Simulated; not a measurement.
## HgBr (I4/mmm, No. 139): properties by level of theory

```csv
level (code),lattice parameter a (Å),lattice parameter c (Å)
PBE,4.958,11.313
PBEsol,4.611,11.174
r²SCAN-D4,4.666,11.264
```

The program's density-functional and Hartree–Fock values are scalar-relativistic unless marked +SOC, with PAW data made under PBE.

Computed values are for the static lattice.

The program is a quantum-chemistry and plane-wave code.
